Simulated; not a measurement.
Take ZrSe₂ in the CdI2 type structure (space group P-3m1, No. 164; layered, stacked along the Cartesian z axis) as the base.

```
CELL_PARAMETERS angstrom
      3.73508     0.00000     0.00000
     -1.86754     3.23467     0.00000
      0.00000     0.00000     6.03154
ATOMIC_POSITIONS crystal
  Zr 0.00000 0.00000 0.00000
  Se 0.33333 0.66667 0.26507
  Se 0.66667 0.33333 0.73493
```

Cartesian axes are those of the cell as printed.

Method: Kohn–Sham DFT with the PBE-D3(BJ) functional, run with PAW and 420 eV plane waves, no spin-orbit coupling.

Before the change:

- Pressure: 0.0 GPa

It is then changed as follows: a pure shear with ε_xz = ε_zx = 0.0114; the atoms relax in the strained cell.

Question: Predict the new largest internal atomic displacement.

Answer: The largest internal atomic displacement amounts to 0.034 Å.

Question: What happens to the energy relative to the base?

Answer: The energy rises by 0.6 meV/atom.

Question: How does this affect the pressure?

Answer: The pressure (mean of the normal stresses, compression positive) remains 0.0 GPa.

Whether these cells are dynamically stable was not tested. The final runs are not spin-polarised.
